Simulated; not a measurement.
A geometry from early in the relaxation of H on the 1x1 (110) surface of rutile TiO2 (cut with top plane O), one in a 1x1 cell, started at the site 'top O'.

Host crystal: rutile TiO2, with a band gap (PBE, scalar-relativistic without spin-orbit coupling).

```xyz
25
Lattice="2.9638 0.0000 0.0000 0.0000 6.5669 0.0000 0.0000 0.0000 31.5000" Properties=species:S:1:pos:R:3 pbc="T T T"
O      0.0000     0.0000     9.4086
O      1.4819     4.5210    10.6043
O      1.4819     2.0459    10.6043
Ti     0.0000     3.2835    10.9718
Ti     1.4819     0.0000    10.4724
O      0.0000     0.0000    11.9874
O      0.0000     3.2835    12.7686
O      1.4819     1.2866    14.0409
O      1.4819     5.2803    14.0409
Ti     0.0000     0.0000    13.8008
Ti     1.4819     3.2835    14.2264
O      0.0000     3.2835    15.3565
O      0.0000     0.0000    16.1457
O      1.4819     4.5708    17.4570
O      1.4819     1.9961    17.4570
Ti     0.0000     3.2835    17.6860
Ti     1.4819     0.0000    17.2750
O      0.0000     0.0000    18.7429
O      0.0000     3.2835    19.5037
O      1.4819     1.2428    20.9620
O      1.4819     5.3241    20.9620
Ti     0.0000     0.0000    20.5389
Ti     1.4819     3.2835    20.9570
O      0.0000     3.2835    22.1659
H      0.0000     3.2835    23.1515
```

Set-up: 25 atoms, 12.7 Å thick at the start under the adsorbate; mesh 8x3x1; 0.01 eV smearing; dipole correction on; one frame; held to the start's symmetry, so lower structures may exist; spin-polarised, no spin-orbit, no U, no dispersion correction.

### Question
Which of the free atoms feel forces over three tenths of the largest in PBE, and what are they? Held atoms (counted from 1): 1, 2, 3, 4, 5, 6, 7, 8, 9, 10, 11, 12.

### Answer


```tsv
atom	Fx (eV/Å)	Fy	Fz
Ti23	0.00	0.00	-3.09
O24	0.00	0.00	2.86
O19	0.00	0.00	1.26
```
